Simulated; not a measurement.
**Several settings converged on PtSe2 (P-3m1, 3 atoms in the cell)**

```
PtSe2
1.0
    1.85940    -3.22058     0.00000
    1.85940     3.22058     0.00000
    0.00000     0.00000     5.06476
Pt Se
1 2
Direct
  0.00000   0.00000   0.00000
  0.33333   0.66667   0.25500
  0.66667   0.33333   0.74500
```

Base method: PBE (plane waves, PAW).

Base settings: basis.ecutwfc = 420 eV; kpoints.mp_grid.grid = 8 8 5; hamiltonian.xc = pbe; hamiltonian.pseudopotentials = {kind: paw} (the program's default PAW files); scf.occupations.method = fermi_dirac; scf.occupations.width = 0.01 eV.

Core times come from one kind of shared machine, to one figure; runs under 30 s give none.

**Zone-centre phonons against the cutoff**

In this ladder: phonons.method = dfpt.

The mesh stays at the base's, so the ladder's end is converged at best in this setting alone.

Frequencies are those of the unrelaxed cell, without the LO-TO term of polar crystals.

Only quantities that move along the ladder and can be compared are tabulated.

```csv
basis.ecutwfc,highest zone-centre frequency (cm⁻¹),lowest optical frequency (cm⁻¹),core time / last (rough)
210 eV,227.6,161.4,0.3
250 eV,225.0,169.5,0.4
295 eV,221.5,163.5,0.4
355 eV,223.5,165.4,0.4
420 eV,223.6,165.5,0.5
505 eV,223.6,165.5,0.7
630 eV,223.6,165.5,1
```

Coarsest basis.ecutwfc that holds the lowest optical frequency within 1 cm⁻¹ of the last step, with all finer ones: 355 eV, at about 0.4 of the last step's time; the step before is off by 2.0 cm⁻¹.

Coarsest basis.ecutwfc that holds the highest zone-centre frequency within 1 cm⁻¹ of the last step, with all finer ones: 355 eV, at about 0.4 of the last step's time; the step before is off by 2.1 cm⁻¹.

**Zone-centre phonons against the mesh**

In this ladder: phonons.method = dfpt.

Frequencies are those of the unrelaxed cell, without the LO-TO term of polar crystals.

Only quantities that move along the ladder and can be compared are tabulated.

| kpoints.mp_grid.grid | highest zone-centre frequency (cm⁻¹) | lowest optical frequency (cm⁻¹) | core time / last (rough) |
|---|---|---|---|
| 3 3 2 | 237.6 | 148.9 | – |
| 4 4 2 | 227.3 | 170.1 | – |
| 4 4 3 | 227.3 | 174.8 | – |
| 5 5 4 | 224.4 | 152.1 | – |
| 6 6 4 | 220.4 | 166.3 | 0.02 |
| 10 10 6 | 223.0 | 172.3 | 0.07 |
| 15 15 10 | 224.7 | 172.1 | 0.5 |
| 19 19 12 | 224.0 | 173.5 | 1 |

Coarsest kpoints.mp_grid.grid that holds the highest zone-centre frequency within 2 cm⁻¹ of the last step, with all finer ones: 10 10 6, at about 0.07 of the last step's time; the step before is off by 3.6 cm⁻¹.

Coarsest kpoints.mp_grid.grid that holds the lowest optical frequency within 5 cm⁻¹ of the last step, with all finer ones: 10 10 6, at about 0.07 of the last step's time; the step before is off by 7.1 cm⁻¹.

**The force threshold of a relaxation**

On PtSe2 (P3m1, 3 atoms in the cell): one atom moved by 0.15 angstrom.

In this ladder: relax = atoms.

The mesh stays at the base's, so the ladder's end is converged at best in this setting alone.

Only quantities that move along the ladder and can be compared are tabulated.

```tsv
relax.f_tol	largest force left (eV/Å)	relaxation steps
0.2 eV/Å	0.0134	3
0.1 eV/Å	0.0134	4
0.05 eV/Å	0.0134	4
0.03 eV/Å	0.0134	4
0.02 eV/Å	0.0134	4
0.01 eV/Å	0.0056	5
0.005 eV/Å	0.0000	6
0.002 eV/Å	0.0000	7
0.001 eV/Å	0.0000	7
```

Coarsest relax.f_tol that holds the largest force left within 0.01 eV/Å of the last step, with all finer ones: 0.01 eV/Å; the step before is off by 0.013 eV/Å.

On the base run: the starting cell has typed, rounded lattice constants, without a prior relaxation at this level. Its lattice was rescaled by up to half a per cent. Spin polarisation is off. In the base run, with a pressure of about 6 GPa the cell is away from its equilibrium volume at this level.

Keys are those of the program.
